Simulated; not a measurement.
Consider the following.

End structure of the (100) surface of silicon, 2 pairs of surface atoms bonded, Ge on all atoms bonded under the surface atoms, Cl on every dangling bond (bottom of the slab: built like the top, H on every dangling bond, free):

```
CELL_PARAMETERS angstrom
      7.73575     0.00000     0.00000
      0.00000     7.73575     0.00000
      0.00000     0.00000    32.00000
ATOMIC_POSITIONS crystal
  Si 0.00000 0.09388 0.30252
  Si 0.00000 0.40612 0.30252
  Si 0.50000 0.09388 0.30252
  Si 0.50000 0.40612 0.30252
  Si 0.25000 0.48696 0.34049
  Si 0.25000 0.01304 0.34049
  Si 0.75000 0.48696 0.34049
  Si 0.75000 0.01304 0.34049
  Si 0.25000 0.25000 0.38691
  Si 0.25000 0.75000 0.37999
  Si 0.75000 0.25000 0.38691
  Si 0.75000 0.75000 0.37999
  Si 0.50000 0.75000 0.42414
  Si 0.50000 0.25000 0.42809
  Si 0.00000 0.75000 0.42414
  Si 0.00000 0.25000 0.42809
  Si 0.50000 0.50000 0.46887
  Si 0.50000 0.00000 0.46887
  Si 0.00000 0.50000 0.46887
  Si 0.00000 0.00000 0.46887
  Si 0.75000 0.00000 0.51161
  Si 0.75000 0.50000 0.51161
  Si 0.25000 0.00000 0.51161
  Si 0.25000 0.50000 0.51161
  Si 0.75000 0.75000 0.55599
  Si 0.75000 0.25000 0.55276
  Si 0.25000 0.75000 0.55599
  Si 0.25000 0.25000 0.55276
  Si 0.00000 0.25000 0.59407
  Si 0.00000 0.75000 0.59963
  Si 0.50000 0.25000 0.59407
  Si 0.50000 0.75000 0.59963
  Ge 0.00000 0.00893 0.64175
  Ge 0.00000 0.49107 0.64175
  Ge 0.50000 0.00893 0.64175
  Ge 0.50000 0.49107 0.64175
  Si 0.25000 0.40611 0.68109
  Si 0.25000 0.09389 0.68109
  Si 0.75000 0.40611 0.68109
  Si 0.75000 0.09389 0.68109
  H  0.00000 0.02531 0.25856
  H  0.00000 0.47469 0.25856
  H  0.50000 0.02531 0.25856
  H  0.50000 0.47469 0.25856
  Cl 0.25000 0.49793 0.74188
  Cl 0.25000 0.00207 0.74188
  Cl 0.75000 0.49793 0.74188
  Cl 0.75000 0.00207 0.74188
```

Set-up: 48 atoms, 15.8 Å thick at the start with caps and adatoms; mesh 4x4x1; 0.025 eV smearing; dipole correction on; 8 atoms held, the rest relaxed; start symmetry kept, larger cells not searched; no spin, no spin-orbit, no U. It is one candidate, not shown to be the stable structure of the face.

Task: Give the gap of the slab on its k-mesh at the level PBE.

Result: 0.86 eV

Task: Estimate the highest filled level below the top vacuum level that PBE returns for this input.

Result: 5.73 eV
